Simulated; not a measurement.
Cl on the 1x1 (0001) surface of hexagonal WC (cut with top plane W), one in a 2x2 cell, started at the site 'top W'

Host crystal: hexagonal WC, a metal or without a clear band gap (PBE).

These are PBE (plane waves to 420 eV, PAW) values and carry that method's errors.

Set-up: 29 atoms, 8.4 Å thick at the start under the adsorbate (thin: gaps and levels are the slab's own); mesh 6x6x1; 0.1 eV smearing; dipole correction on; 12 atoms held, the rest relaxed; held to the start's symmetry, so lower structures may exist; no spin, no spin-orbit, no U, no dispersion correction. At the end it is bonded to W. In PBE this state lies 1.05 eV over the lowest of the starts that converged ('bridge W-W (span 2.9 Å)').

adsorption energy against ½ Cl2(g): -1.78 eV
work function of the top face: 5.59 eV
change of the work function: 0.69 eV
change of the step from the bottom to the top vacuum level, against the clean slab: 0.69 eV
energy released by relaxation: 0.43 eV
height of the binding atom over the mean of the host atoms within 0.3 Å of the top one: 2.436 Å
nearest host atoms of the binding atom: W at 2.36 Å, W at 3.82 Å, W at 3.82 Å
largest move of a host atom: 0.09 Å
cost: roughly 11 core-minutes

A negative adsorption energy means that the adsorbate is more stable on the surface than in its reference.
